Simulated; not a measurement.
Where the default PAW files enter, the runs use the earlier of the program's two default sets.

By PBEsol, the system below comes out a metal.

Number of open channels a spin (the run has no spin polarisation) at the Fermi level over the two-dimensional zone of HfN (Fm-3m, rock salt, 2 atoms a cell, 11.5 Å³ an atom, -2 GPa at this level), current along the normal of (001), in fractions of the in-plane reciprocal vectors; no spin-orbit coupling.

Method: PBEsol (plane waves, PAW).

```
|666666666663000000036666666666|
|666666666633300000333666666666|
|666666663333330003333336666666|
|666666663333330003333336666666|
|666666633333333333333333666666|
|666666333333666366633333366666|
|666333333666666366666633333366|
|663333336666666966666663333336|
|033333336666660306666663333333|
|003333366666669996666666333330|
|000000366660966666906666300000|
|000000333393966666939333300000|
|000000366660966666906666300000|
|000033366666666666666666333000|
|033333336666660306666663333333|
|663333336666666966666663333336|
|666333333666666366666633333366|
|666633333366666366666333333666|
|666666633333333333333333666666|
|666666663333330003333336666666|
|666666663333330003333336666666|
|666666666333300000333366666666|
|666666666663000000036666666666|
|666666666660000000006666666666|
```
Scale: ten equal steps from 0 (start of '0') to 3 (end of '9'), in the order '0123456789'; x runs from -0.500 to 0.467, y from -0.500 (bottom) to 0.467 (top).

Task: The cell's area is 10.18 Å². Estimate the mean number of channels and the conductance per area of one spin.

Result: Mean 1.43 channels, 13 % of the zone closed; G/A = 3.874 × 10⁻⁵ S × 1.43 / 10.18 Å² = 0.54 × 10¹⁵ S/m².
